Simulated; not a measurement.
Pressure series in NiPbO3

Start from NiPbO₃ (space group R3c, No. 161; a = 5.390 Å, c = 13.001 Å (hexagonal axes); non-magnetic; a cell from a computed database, its experimental status unchecked).

Cell and atoms are relaxed at each pressure.

All numbers come from Kohn–Sham DFT with the PBEsol functional, run with PAW and 420 eV plane waves, no spin-orbit coupling.

```tsv
pressure (GPa)	volume per atom (Å³/atom)
-1	10.986
0	10.903
0.3	10.879
0.7	10.847
1.5	10.786
3	?
5	10.544
```

Q: Fit the third-order Birch–Murnaghan form P(V) = (3B₀/2)[(V₀/V)^(7/3) − (V₀/V)^(5/3)]·[1 + (3/4)(B₀′ − 4)((V₀/V)^(2/3) − 1)] (squares taken in P) to the rows shown and predict the withheld row.

A: Least squares on the printed values gives V₀ = 10.903 Å³/atom, B₀ = 135 GPa, B₀′ = 6.2; this predicts 10.678 Å³/atom, and the run gives 10.677 Å³/atom, in agreement.

Load acts through the strain it causes; cell and atoms are relaxed under it. Stability against distortions was not tested. No other phases were tried under pressure. Seeded moments were not kept for the base. No Hubbard U is applied and the magnetic state is the run's own (NiPbO3 not spin-polarised; NiPbO3 non-magnetic); other magnetic orders, which need larger cells, were not tried and can change the gap. The final runs are not spin-polarised.
